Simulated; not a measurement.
The reference is TaC in the rock salt structure (space group Fm-3m, No. 225; a = 4.462 Å).

Computed with r2SCAN, no SOC.

One change was made to it: W replaced Ta at x(W) = 0.667 (ordered cell of 6 atoms, I4/mmm). The mixing energy is taken against TaC and WC, both in the rock salt structure; WC's stable form is hexagonal. Results:

| quantity | base | after |
|---|---|---|
| mixing energy (to 0.01 eV only: unlike meshes or grids) | – | 0.00 eV/atom |
| shortest interatomic distance | 2.231 Å | 2.164 Å |

For comparison, the mixing energy in the other runs: x(W) = 0.25, 8 atoms, C2/m gives -0.02 eV/atom; x(W) = 0.75, 8 atoms, Pmmm gives 0.00 eV/atom.

The k-meshes were 18×18×18 for TaC and WC, 20×20×20 for TaW2C3, 15×15×8 for the C2/m cell and 15×11×8 for the Pmmm cell. Each x is one ordered arrangement in a small cell, which overstates ordering effects compared with a random alloy. Relaxations can't break the symmetry they start with, and stability was not tested. No run was spin-polarised, TaC and WC included.
